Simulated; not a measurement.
```xyz
6
Lattice="4.6324 0.0000 0.0000 0.0000 4.7173 0.0000 0.0000 0.0000 3.1285" Properties=species:S:1:pos:R:3 pbc="T T T"
Zn     0.0000     0.0000     0.0000
Zn     2.3162     2.3587     1.5643
F      1.3775     1.4594     0.0000
F      3.6937     0.8993     1.5643
F      0.9387     3.8180     1.5643
F      3.2549     3.2580     0.0000
```

No spin polarisation.

All numbers come from DFT with PBEsol, PAW potentials and a 420 eV plane-wave cutoff, no spin-orbit coupling. Settings: 7×7×11 k-points, 0.05 eV Fermi–Dirac smearing.

Task: What is the computed band gap?

Result: 3.45 eV.

Task: Predict the gap character.

Result: Direct at Γ.

Task: Predict the stress (xx, yy, zz, yz, xz, xy; compression positive).

Result: (2.25, 1.87, 1.71, 0.00, 0.00, 0.00) GPa.

The cells carry an imposed strain or load. Whether these cells are dynamically stable was not tested. The cell was made from ZnF2 in the rutile structure (space group P4_2/mnm, No. 136) by this change: uniaxial strain ε_xx = −1.80 %.
